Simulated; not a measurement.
An input (LDA (plane waves to 420 eV, PAW, no SOC)):

Input:
```yaml
crystal:
  lattice:
    - [0.0274728579, 2.409899813, 2.409899813]
    - [2.409899813, 0.0274728579, 2.409899813]
    - [2.4373726709, 2.4373726709, 0]
  atoms:
    - { symbol: Y, position: [0, 0, 0] }
    - { symbol: N, position: [0.5, 0.5, 0.5] }
basis: { ecutwfc: 420, ecutrho_ratio: 4, xc_grid: 2, fft_grid_basis: typed }
kpoints: { mp_grid: { grid: [12, 12, 12] } }
hamiltonian:
  xc: lda
  dispersion: none
  pseudopotentials: { kind: paw }
scf: { occupations: { method: fermi_dirac, width: 0.05 }, convergence: { dr2_threshold: 0.0000000002 } }
relax: { f_tol: 0.005, max_steps: 50 }
output: { forces: true, stress: true }
checkpoint: { write: state.ck, write_every: 1000 }
```

**Question.** Which symmetry and how many k-points will the program report, and about how many plane waves at Γ?

**Answer.** Space group Immm (ITA 71) with 8 operations, k-points 280 of 1728, and 537 plane waves at Γ.

The cells carry an imposed strain or load. Whether these cells are dynamically stable was not tested. The final runs are not spin-polarised. The cell was made from YN in the rock salt structure (space group Fm-3m, No. 225) by this change: tensor shear ε_xy = +1.14 %.
